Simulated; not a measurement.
## TiPbO3, pressure series

Base system: TiPbO3 in the cubic perovskite structure (space group Pm-3m, No. 221).

```xyz
5
Lattice="3.9664 0.0000 0.0000 0.0000 3.9664 0.0000 0.0000 0.0000 3.9664" Properties=species:S:1:pos:R:3 pbc="T T T"
Pb     0.0000     0.0000     0.0000
Ti     1.9832     1.9832     1.9832
O      0.0000     1.9832     1.9832
O      1.9832     1.9832     0.0000
O      1.9832     0.0000     1.9832
```

Cell and atoms are relaxed at each pressure.

Calculations: PBE (plane waves to 420 eV, PAW, scalar-relativistic without spin-orbit coupling).

Candidates:
(a) P = −1 GPa
(b) P = 3 GPa
(c) P = 75 GPa
(d) P = 15 GPa
(e) P = 30 GPa

Base values:

The band gap is 1.66 eV.

Problem. Order them by band gap, highest first.

Solution. (a) P = −1 GPa (1.66 eV), (b) P = 3 GPa (1.64 eV), (d) P = 15 GPa (1.55 eV), (e) P = 30 GPa (1.44 eV), (c) P = 75 GPa (1.06 eV)

With Pb present, leaving out spin-orbit coupling can shift gaps and masses markedly. Relaxations keep the symmetry of their start, so a distortion to a lower symmetry or another phase is not found. So far from ambient conditions the real material may have changed phase. Run without spin polarisation: TiPbO3.

The program is a quantum-chemistry and plane-wave code.
